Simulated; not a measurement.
The reference is BN in the zinc blende structure (space group F-43m, No. 216).

```
CELL_PARAMETERS angstrom
      0.00000     1.81205     1.81205
      1.81205     0.00000     1.81205
      1.81205     1.81205     0.00000
ATOMIC_POSITIONS crystal
  N  0.75000 0.75000 0.75000
  B  0.00000 0.00000 0.00000
```

Cartesian axes are those of the cell as printed.

Calculations: plane-wave PAW DFT at the PBE level (unnamed code 420 eV), no spin-orbit coupling, earlier PAW set.

Now apply this change: the cell is stretched by 3.43 % along x with no lateral relaxation, atoms relaxed at fixed cell.

**Question.** Predict the stress tensor and what it implies for the stiffness.

**Answer.** Stress of the strained cell less that of the base (GPa, compression positive):
```
 -25.66    0.00    0.00
   0.00   -4.80    0.00
   0.00    0.00   -4.80
```

Then −Δσ_ii/ε with ε = 0.0343 gives secant stiffness values (nonlinear terms included at this strain): C11 ≈ 748 GPa, C12 ≈ 140 GPa and C13 ≈ 140 GPa.

As a check, the harmonic strain energy −½ V₀ Δσ:ε is 16 meV/atom; the computed energy rise is 17 meV/atom.

Whether these cells are dynamically stable was not tested.
